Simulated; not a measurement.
## Response to strain in Lu

The reference is Lu in the hcp (Mg type) structure (space group P6_3/mmc, No. 194; a = 3.506 Å, c = 5.482 Å; relaxed with 0.1 eV smearing). Axes: x lies along a and z along c of the hexagonal cell.

Strains are applied to the cell and any free atomic positions relax; under biaxial strain the out-of-plane vector relaxes too.

Calculations: plane-wave PAW DFT at the PBE level (unnamed code 420 eV), scalar-relativistic without spin-orbit coupling.

Notes on the quantities. pressure: mean of the normal stresses, compression positive.

```json
[
 {"change": "base", "out-of-plane strain": "–", "pressure": "0.0 GPa"},
 {"change": "biaxial strain −2.00 %, plane normal [001], relaxed out of plane", "out-of-plane strain": "+1.01 %", "pressure": "1.5 GPa"},
 {"change": "biaxial strain −1.50 %, plane normal [001], relaxed out of plane", "out-of-plane strain": "+0.75 %", "pressure": "1.1 GPa"},
 {"change": "biaxial strain −1.00 %, plane normal [001], relaxed out of plane", "out-of-plane strain": "+0.50 %", "pressure": "0.7 GPa"},
 {"change": "biaxial strain −0.50 %, plane normal [001], relaxed out of plane", "out-of-plane strain": "+0.25 %", "pressure": "0.4 GPa"},
 {"change": "biaxial strain +0.50 %, plane normal [001], relaxed out of plane", "out-of-plane strain": "-0.23 %", "pressure": "-0.4 GPa"},
 {"change": "biaxial strain +1.00 %, plane normal [001], relaxed out of plane", "out-of-plane strain": "[?]", "pressure": "[?]"},
 {"change": "biaxial strain +1.50 %, plane normal [001], relaxed out of plane", "out-of-plane strain": "-0.68 %", "pressure": "-1.0 GPa"},
 {"change": "biaxial strain +2.50 %, plane normal [001], relaxed out of plane", "out-of-plane strain": "-1.11 %", "pressure": "-1.7 GPa"},
 {"change": "biaxial strain +3.00 %, plane normal [001], relaxed out of plane", "out-of-plane strain": "-1.32 %", "pressure": "-2.0 GPa"}
]
```

### Question
Fill in the withheld entries from the trend.

### Answer

- biaxial strain +1.00 %, plane normal [001], relaxed out of plane, out-of-plane strain: -0.46 %
- biaxial strain +1.00 %, plane normal [001], relaxed out of plane, pressure: -0.7 GPa

No phonon test of stability was made.
